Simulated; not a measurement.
The starting structures come from a database of crystals and need not be the phases stable at ambient conditions.

Data:

```
RbF
1.0
    3.98262     0.00000     0.00000
   -1.99131     3.44905     0.00000
    1.99131     1.14968     3.25180
Rb F
1 1
Direct
  0.00000   0.00000   0.00000
  0.00000   0.50000   0.50000
```

The cell is taken as given.

Transport runs along the normal of the first two printed cell vectors, the (111) plane of the conventional cell.

No gap correction and no spin-orbit coupling; mid-gap is the computed energy nearest the middle.

**Question.** Predict the band gap and the smallest decay constant κ at mid-gap from r2SCAN.

**Answer.** Gap 6.38 eV on a 10×10×10 mesh; κ = 0.531 1/Å, at the zone centre.
